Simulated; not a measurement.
Base system: SnS in the GeS type structure (space group Pnma, No. 62; layered, stacked along the Cartesian x axis).

```
SnS
1.0
   11.18362     0.00000     0.00000
    0.00000     3.95700     0.00000
    0.00000     0.00000     4.44148
Sn S
4 4
Cartesian
  1.32715   0.98925   0.56975
  4.26466   2.96775   2.79049
  9.85647   2.96775   3.87173
  6.91896   0.98925   1.65099
  9.50634   0.98925   2.15408
  7.26908   2.96775   4.37482
  1.67728   2.96775   2.28741
  3.91453   0.98925   0.06667
```

Computed with DFT with r2SCAN+rVV10, PAW potentials and a 500 eV plane-wave cutoff, no spin-orbit coupling.

Base values:

| Property | Result |
|---|---|
| Gap character | indirect, Γ–Z (83 % along) → Y–Γ (33 % along) |
| Band gap | 1.02 eV |
| Smallest direct gap | 1.35 eV |

One thing is altered: a hydrostatic pressure of 4.5 GPa.

**Question.** Estimate the effect on the gap character, band gap and smallest direct gap.

**Answer.** The gap character becomes indirect, Γ–Z (83 % along) → Γ (base: indirect, Γ–Z (83 % along) → Y–Γ (33 % along)); the band gap falls by 0.563 eV (1.02 eV → 0.45 eV); the smallest direct gap decreases by 0.514 eV to 0.83 eV.

Load acts through the strain it causes; cell and atoms are relaxed under it. Whether these cells are dynamically stable was not tested.
